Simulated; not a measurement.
## Converging shifted k-point meshes: CsPbCl3 (P4mm, 5 atoms in the cell)

```
CsPbCl3
1.0
    5.63805     0.00000     0.00000
    0.00000     5.63805     0.00000
    0.00000     0.00000     5.63805
Cs Pb Cl
1 1 3
Cartesian
  0.00000   0.00000   0.05000
  2.81902   2.81902   2.81902
  2.81902   0.00000   2.81902
  0.00000   2.81902   2.81902
  2.81902   2.81902   0.00000
```

Method of the run: PBE (plane waves, PAW).

Base settings: basis.ecutwfc = 30.9 Ry; kpoints.mp_grid.grid = 5 5 5; hamiltonian.xc = pbe; hamiltonian.pseudopotentials = {kind: paw} (the program's default PAW files); scf.occupations.method = fermi_dirac; scf.occupations.width = 0.0037 Ry.

In this ladder: kpoints.mp_grid.shift = 0.5 0.5 0.5.

Only quantities that move along the ladder and can be compared are tabulated.

The count of work is k-points × plane waves × bands × iterations; it is no time. Core times come from one kind of shared machine, to one figure; runs under 30 s give none.

The starting cell has typed, rounded lattice constants, without a prior relaxation at this level. Its lattice was rescaled by up to half a per cent. One atom was moved a little off its site on purpose. The program's pressure includes its estimate of the finite-basis (Pulay) stress.

```tsv
kpoints.mp_grid.grid	free energy less the last step's (meV/atom)	pressure (GPa)	largest difference of a force vector from the last step's (eV/Å)	count of work / last	core time / last (rough)
1 1 1	1393.23	11.98	0.012	0.0068	–
2 2 2	-93.12	0.33	0.001	0.0051	–
3 3 3	19.06	1.56	0.000	0.031	–
4 4 4	-4.14	1.18	0.000	0.031	–
5 5 5	1.11	1.29	0.000	0.092	–
6 6 6	-0.31	1.25	0.000	0.092	–
7 7 7	0.09	1.26	0.000	0.20	–
8 8 8	-0.03	1.26	0.000	0.20	–
9 9 9	0.01	1.26	0.000	0.38	0.6
10 10 10	0.00	1.26	0.000	0.38	0.6
12 12 12	0.00	1.26	0.000	0.64	1.0
13 13 13	0.00	1.26	0.000	1.0	1
```

Coarsest kpoints.mp_grid.grid that holds the pressure within 0.05 GPa of the last step, with all finer ones: 5 5 5, at 0.092 of the last step's count of work; the step before is off by 0.08 GPa.

Coarsest kpoints.mp_grid.grid that holds the forces within 0.01 eV/Å of the last step, with all finer ones: 2 2 2, at 0.0051 of the last step's count of work; the step before is off by 0.012 eV/Å.

Coarsest kpoints.mp_grid.grid that holds the free energy within 2 meV/atom of the last step, with all finer ones: 5 5 5, at 0.092 of the last step's count of work; the step before is off by 4.1 meV/atom.

Keys are those of the program.
